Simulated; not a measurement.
Functionals compared on a constructed model of the (111) surface of diamond, (√3x√3)R30° Si adatom at T4 (bottom of the slab: 3 H on 3 bottom sites), in the program (plane waves, PAW). The structure was relaxed with PBE; the other rows are single points on it. Cutoff 420 eV (500 eV for r2SCAN).

Slab: 28 atoms, 9.3 Å thick at the start with caps and adatoms (thin: gaps and levels are the slab's own); k 7x7x1, smearing 0.025 eV, dipole-corrected; 6 atoms held, the rest relaxed; held to the start's symmetry, so lower structures may exist; spin-polarised, ending with about 1.0 μB a cell; orders that need a larger cell were not tried, no spin-orbit, no U. In PBE it is, or lies within 0.01 eV a 1x1 cell of, the lowest of the 2 structures of its composition computed so far; subsurface sites and larger cells were not tried. These notes are the PBE run's. r2SCAN: The program's check for a lower electronic state was not made.

```csv
functional,magnetic moment of the cell (μB),rough cost of the single point
PBE,1.00,–
r2SCAN,1.00,about 7 core-minutes (a rough figure)
```

The program is an electronic-structure code.
